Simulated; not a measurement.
An input (PBEsol/PAW, no SOC):

Input:
```yaml
crystal:
  lattice:
    - [3.3131570342, 0, 0]
    - [-1.6565785171, 2.8692781584, 0]
    - [0, 0, 10.7642457078]
  atoms:
    - { symbol: In, position: [0, 0, 0] }
    - { symbol: In, position: [0, 0, 0.5] }
    - { symbol: In, position: [0.3333333333, 0.6666666667, 0.25] }
    - { symbol: In, position: [0.6666666667, 0.3333333333, 0.75] }
basis: { ecutwfc: 420, ecutrho_ratio: 4, xc_grid: 2, fft_grid_basis: typed }
kpoints: { mp_grid: { grid: [16, 16, 5] } }
hamiltonian:
  xc: pbesol
  dispersion: none
  pseudopotentials: { kind: paw }
scf: { occupations: { method: fermi_dirac, width: 0.05 }, convergence: { dr2_threshold: 0.0000000004 } }
output: { forces: true, stress: true }
checkpoint: { write: state.ck, write_every: 1000 }
```

Question: Which set-up lines will the program print for symmetry, k-points, plane waves at Γ and bands?

Answer: Space group P63/mmc (ITA 194) with 24 operations, k-points 90 of 1280, 2039 plane waves at Γ, 30 bands.

A substituted structure can be a hypothetical phase: it was relaxed in the symmetry of its start and not tested for stability.
